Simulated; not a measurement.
# A computed series for Lu: pressure series

Take Lu in the hcp (Mg type) structure (space group P6_3/mmc, No. 194; a = 3.445 Å, c = 5.349 Å) as the base.

Cell and atoms are relaxed at each pressure.

All numbers come from PBEsol (plane waves to 420 eV, PAW, spin-orbit coupling left out).

Notes on the quantities. enthalpy: H = E + PV relative to the base's energy.

| change | enthalpy | volume per atom |
|---|---|---|
| base | – | 27.49 Å³ |
| pressure −2 GPa | -0.35 eV/atom | 28.69 Å³ |
| pressure −1 GPa | -0.17 eV/atom | 28.06 Å³ |
| pressure 0.9 GPa | +0.15 eV/atom | 27.02 Å³ |
| pressure 2.1 GPa | +0.35 eV/atom | 26.44 Å³ |
| pressure 4.5 GPa | +0.74 eV/atom | 25.42 Å³ |
| pressure 9 GPa | +1.43 eV/atom | 23.84 Å³ |
| pressure 15 GPa | +2.29 eV/atom | 22.16 Å³ |
| pressure 22.5 GPa | +3.29 eV/atom | 20.56 Å³ |
| pressure 30 GPa | +4.22 eV/atom | 19.34 Å³ |

Load acts through the strain it causes; cell and atoms are relaxed under it. Stability against distortions was not tested. No other phases were tried under pressure.

The program is a code for electronic structure.
